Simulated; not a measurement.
# AlAs with two functionals, tensor shear ε_yz = +2.10 %

The reference is AlAs in the zinc blende structure (space group F-43m, No. 216; a = 5.728 Å). Axes: x, y, z lie along the cube axes.

(Cell as relaxed with PBE.)

Levels (PAW, earlier PAW set): PBE (420 eV, no spin-orbit coupling); PBEsol (420 eV, without spin-orbit coupling).

Each level relaxes its own structure.

```
base                      PBE    PBEsol
-------------------  --------  --------
volume per atom      23.49 Å³  22.84 Å³
lattice parameter a  572.8 pm  567.4 pm
band gap              1.50 eV   1.34 eV
```

Modification: a pure shear with ε_yz = ε_zy = 0.0210; the atoms relax in the strained cell.

```json
[
 {"quantity": "valence-band top at Γ (three highest levels, from the VBM)", "PBE": "0.00, -0.18, -0.33 eV", "PBEsol": "…"},
 {"quantity": "energy relative to the base (free energy F)", "PBE": "+6.6 meV/atom", "PBEsol": "…"},
 {"quantity": "band gap", "PBE": "1.24 eV", "PBEsol": "…"},
 {"quantity": "shift of the gap caused by the change", "PBE": "-0.27 eV", "PBEsol": "…"},
 {"quantity": "stress (xx, yy, zz, yz, xz, xy; compression positive)", "PBE": "(-0.02, 0.06, 0.06, -2.15, 0.00, 0.00) GPa", "PBEsol": "…"}
]
```

Task: Predict the PBEsol column.

Result: 
- valence-band top at Γ (three highest levels, from the VBM), PBEsol: 0.00, -0.20, -0.35 eV
- energy relative to the base (free energy F), PBEsol: +6.5 meV/atom
- band gap, PBEsol: 1.07 eV
- shift of the gap caused by the change, PBEsol: -0.28 eV
- stress (xx, yy, zz, yz, xz, xy; compression positive), PBEsol: (-0.03, 0.06, 0.06, -2.16, 0.00, 0.00) GPa

PBE's band gap lies 0.17 eV above PBEsol's. Neither level is exact; PBEsol is the comparison here, not a measurement.

Whether these cells are dynamically stable was not tested.
